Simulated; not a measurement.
Take CsPbCl3 in the cubic perovskite structure (space group Pm-3m, No. 221; a = 5.736 Å) as the base. Axes: x, y, z lie along the cube axes.

All numbers come from PBE, without spin-orbit coupling, earlier PAW set.

Small strains at fixed cell, atoms relaxed; stresses less that of the base, compression positive, in the order xx, yy, zz, yz, xz, xy:

```csv
strain tensor components (%),stress (GPa)
"0.64, 1.56, -0.84, 1.47, -0.56, -0.10","-0.35, -0.68, 0.25, -0.15, 0.06, 0.01"
"0.00, 0.00, 1.05, 0.00, 0.00, 0.00","-0.08, -0.08, -0.48, 0.00, 0.00, 0.00"
"0.48, -0.59, 0.07, -0.85, 0.24, 0.21","-0.19, 0.25, -0.02, 0.09, -0.02, -0.02"
```

Extract the cubic elastic constants and what follows from them, and test mechanical stability.

With σ_ii = C11 ε_ii + C12 (tr ε − ε_ii) and σ_ij = 2 C44 ε_ij (tension positive), least squares gives C11 ≈ 46 GPa, C12 ≈ 6.8 GPa and C44 ≈ 5.1 GPa (good to about 1 GPa or a few per cent; finite strains leave small residuals). Then B = (C11 + 2 C12)/3 ≈ 19.9 GPa, C′ = (C11 − C12)/2 ≈ 19.6 GPa and the Zener ratio C44/C′ ≈ 0.3. The Born criteria for a cubic crystal are met. Phonon stability is a separate test, not made here.

No phonon test of stability was made. Many cubic perovskites are stable only at high temperature; tilts and polar distortions were not tested. This is not the structure that CsPbCl3 has at room temperature and ambient pressure.
